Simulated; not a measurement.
Take BeSe in the zinc blende structure (space group F-43m, No. 216; a = 5.1289 Å) as the base.

The other end (x = 1) is BeS in the zinc blende structure (space group F-43m, No. 216): 14.15 Å³/atom, gap 2.91 eV.

Computed with PBEsol, PAW, 420 eV (without spin-orbit coupling).

For the base:

```
Property                                    Result
-----------------------------  -------------------
Band gap                                   2.47 eV
Shortest interatomic distance           4.197 bohr
Valence-band top at Γ          0.00, 0.00, 0.00 eV
```

Modification: a fraction x = 0.75 of the Se sites is given to S, ordered in a cell of 8 atoms (starting symmetry Amm2) and fully relaxed.

Tabulated Pauling electronegativity and covalent radius: Se 2.55, 1.20 Å; S 2.58, 1.05 Å.

Starting cell:

```xyz
8
Lattice="0.0000 -2.4570 -2.4570 -4.9139 2.4570 -2.4570 4.9139 2.4570 -2.4570" Properties=species:S:1:pos:R:3 pbc="T T T"
S     -1.2285     1.2285    -3.6854
S      1.2285     1.2285    -6.1424
S      1.2285     1.2285    -1.2285
Se     3.6854     1.2285    -3.6854
Be     0.0000     0.0000     0.0000
Be     2.4570     0.0000    -2.4570
Be     2.4570     2.4570    -4.9139
Be     0.0000     2.4570    -2.4570
```

What does the calculation give for the gap character, mixing energy, band gap, shortest interatomic distance and valence-band top at Γ after the change?

The gap character (in this cell's own zone, which can be folded) amounts to indirect, Γ → T; the mixing energy comes out as +13 meV/atom; the band gap shrinks by 0.07 eV to 2.40 eV; the shortest interatomic distance decreases by 0.256 bohr to 3.941 bohr; the valence-band top at Γ (three highest levels, from the VBM) becomes 0.00, -0.15, -0.17 eV (base: 0.00, 0.00, 0.00 eV).

These are small ordered cells, not random alloys; other orderings at the same x differ. No phonon test of stability was made. Labels are those of the standard path for the cell's own space group.
